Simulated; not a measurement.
Electronic density of states of amorphous In24O37Na2, density 6.33 g/cm³, on a 2×2×2 Γ-centred mesh with a Gaussian width of 0.1 eV; energies count from the Fermi level, whose place inside the gap is arbitrary. Cell and mesh are small, so fine structure isn't converged. The numbers are results of PBE, scalar-relativistic without spin-orbit coupling (plane waves to 420 eV, PAW), not measurements. Sampling: a 2×2×2 Γ-centred mesh; Fermi-Dirac width 0.02 eV; no spin polarisation. At PBE the levels at the filled edge of the gap are localised (band-tail or defect states). The lowest empty level lies at Γ and its band rises steeply away from there, so the curve just above the gap depends on the mesh.

Preparation: random packing, a CHGNet melt and quench, and a DFT relaxation. O atoms were pushed apart under 1.9 Å during the dynamics, to hinder bonds among them. The hot cell started wider than the set density and was brought back towards it in steps. It is the lowest in DFT energy of 2 quenches. It is a model cell: composition and starting density were chosen by hand, and all elements were melted together. No dispersion term was used. Its density started from a set value of 6.32 and ended at 6.33 g/cm³. The simulated quench (nominally 330 K/ps over its main leg) is rapid and tends to freeze in more defects than a deposited or slowly cooled glass has. One small periodic cell is one sample of the glass; other quenches scatter about these values. Volume and shape were free in the relaxation.

| E - EF (eV) | states/(eV atom) |
|---|---|
| -12.00 | 0.59 |
| -11.90 | 0.63 |
| -11.80 | 0.60 |
| -11.70 | 0.54 |
| -11.60 | 0.31 |
| -11.50 | 0.07 |
| -11.40 | 0.00 |
| -11.30 | 0.00 |
| -11.20 | 0.00 |
| -11.10 | 0.00 |
| -11.00 | 0.00 |
| -10.90 | 0.00 |
| -10.80 | 0.00 |
| -10.70 | 0.00 |
| -10.60 | 0.00 |
| -10.50 | 0.00 |
| -10.40 | 0.00 |
| -10.30 | 0.00 |
| -10.20 | 0.00 |
| -10.10 | 0.00 |
| -10.00 | 0.00 |
| -9.90 | 0.00 |
| -9.80 | 0.00 |
| -9.70 | 0.00 |
| -9.60 | 0.00 |
| -9.50 | 0.00 |
| -9.40 | 0.00 |
| -9.30 | 0.00 |
| -9.20 | 0.00 |
| -9.10 | 0.00 |
| -9.00 | 0.00 |
| -8.90 | 0.00 |
| -8.80 | 0.00 |
| -8.70 | 0.00 |
| -8.60 | 0.00 |
| -8.50 | 0.00 |
| -8.40 | 0.00 |
| -8.30 | 0.00 |
| -8.20 | 0.00 |
| -8.10 | 0.00 |
| -8.00 | 0.00 |
| -7.90 | 0.00 |
| -7.80 | 0.00 |
| -7.70 | 0.00 |
| -7.60 | 0.00 |
| -7.50 | 0.00 |
| -7.40 | 0.00 |
| -7.30 | 0.00 |
| -7.20 | 0.00 |
| -7.10 | 0.00 |
| -7.00 | 0.00 |
| -6.90 | 0.00 |
| -6.80 | 0.00 |
| -6.70 | 0.00 |
| -6.60 | 0.00 |
| -6.50 | 0.00 |
| -6.40 | 0.00 |
| -6.30 | 0.00 |
| -6.20 | 0.00 |
| -6.10 | 0.01 |
| -6.00 | 0.06 |
| -5.90 | 0.19 |
| -5.80 | 0.33 |
| -5.70 | 0.34 |
| -5.60 | 0.38 |
| -5.50 | 0.45 |
| -5.40 | 0.45 |
| -5.30 | 0.46 |
| -5.20 | 0.45 |
| -5.10 | 0.43 |
| -5.00 | 0.43 |
| -4.90 | 0.43 |
| -4.80 | 0.42 |
| -4.70 | 0.42 |
| -4.60 | 0.34 |
| -4.50 | 0.33 |
| -4.40 | 0.33 |
| -4.30 | 0.25 |
| -4.20 | 0.20 |
| -4.10 | 0.28 |
| -4.00 | 0.41 |
| -3.90 | 0.46 |
| -3.80 | 0.51 |
| -3.70 | 0.52 |
| -3.60 | 0.55 |
| -3.50 | 0.58 |
| -3.40 | 0.63 |
| -3.30 | 0.65 |
| -3.20 | 0.65 |
| -3.10 | 0.63 |
| -3.00 | 0.61 |
| -2.90 | 0.61 |
| -2.80 | 0.63 |
| -2.70 | 0.71 |
| -2.60 | 0.72 |
| -2.50 | 0.65 |
| -2.40 | 0.67 |
| -2.30 | 0.72 |
| -2.20 | 0.79 |
| -2.10 | 0.82 |
| -2.00 | 0.84 |
| -1.90 | 0.82 |
| -1.80 | 0.77 |
| -1.70 | 0.84 |
| -1.60 | 0.89 |
| -1.50 | 0.92 |
| -1.40 | 0.91 |
| -1.30 | 0.94 |
| -1.20 | 1.00 |
| -1.10 | 1.08 |
| -1.00 | 1.18 |
| -0.90 | 1.14 |
| -0.80 | 1.09 |
| -0.70 | 0.95 |
| -0.60 | 0.72 |
| -0.50 | 0.63 |
| -0.40 | 0.51 |
| -0.30 | 0.27 |
| -0.20 | 0.19 |
| -0.10 | 0.07 |
| 0.00 | 0.01 |
| 0.10 | 0.02 |
| 0.20 | 0.02 |
| 0.30 | 0.00 |
| 0.40 | 0.00 |
| 0.50 | 0.00 |
| 0.60 | 0.00 |
| 0.70 | 0.00 |
| 0.80 | 0.00 |
| 0.90 | 0.00 |
| 1.00 | 0.00 |
| 1.10 | 0.00 |
| 1.20 | 0.01 |
| 1.30 | 0.04 |
| 1.40 | 0.06 |
| 1.50 | 0.05 |
| 1.60 | 0.03 |
| 1.70 | 0.01 |
| 1.80 | 0.03 |
| 1.90 | 0.05 |
| 2.00 | 0.08 |
| 2.10 | 0.09 |
| 2.20 | 0.05 |
| 2.30 | 0.04 |
| 2.40 | 0.10 |
| 2.50 | 0.09 |
| 2.60 | 0.07 |
| 2.70 | 0.05 |
| 2.80 | 0.03 |
| 2.90 | 0.05 |
| 3.00 | 0.07 |
| 3.10 | 0.08 |
| 3.20 | 0.13 |
| 3.30 | 0.16 |
| 3.40 | 0.17 |
| 3.50 | 0.19 |
| 3.60 | 0.21 |
| 3.70 | 0.22 |
| 3.80 | 0.25 |
| 3.90 | 0.27 |
| 4.00 | 0.26 |
| 4.10 | 0.27 |
| 4.20 | 0.28 |
| 4.30 | 0.27 |
| 4.40 | 0.28 |
| 4.50 | 0.33 |
| 4.60 | 0.33 |
| 4.70 | 0.34 |
| 4.80 | 0.34 |
| 4.90 | 0.30 |
| 5.00 | 0.30 |
| 5.10 | 0.34 |
| 5.20 | 0.37 |
| 5.30 | 0.31 |
| 5.40 | 0.25 |
| 5.50 | 0.23 |
| 5.60 | 0.23 |
| 5.70 | 0.22 |
| 5.80 | 0.18 |
| 5.90 | 0.19 |
| 6.00 | 0.28 |
| 6.10 | 0.34 |
| 6.20 | 0.35 |
| 6.30 | 0.31 |
| 6.40 | 0.26 |
| 6.50 | 0.28 |
| 6.60 | 0.28 |
| 6.70 | 0.30 |
| 6.80 | 0.34 |
| 6.90 | 0.34 |
| 7.00 | 0.33 |
| 7.10 | 0.28 |
| 7.20 | 0.27 |
| 7.30 | 0.30 |
| 7.40 | 0.29 |
| 7.50 | 0.31 |

The level gap on this mesh is 0.33 eV; the broadening fills part of it in the curve.
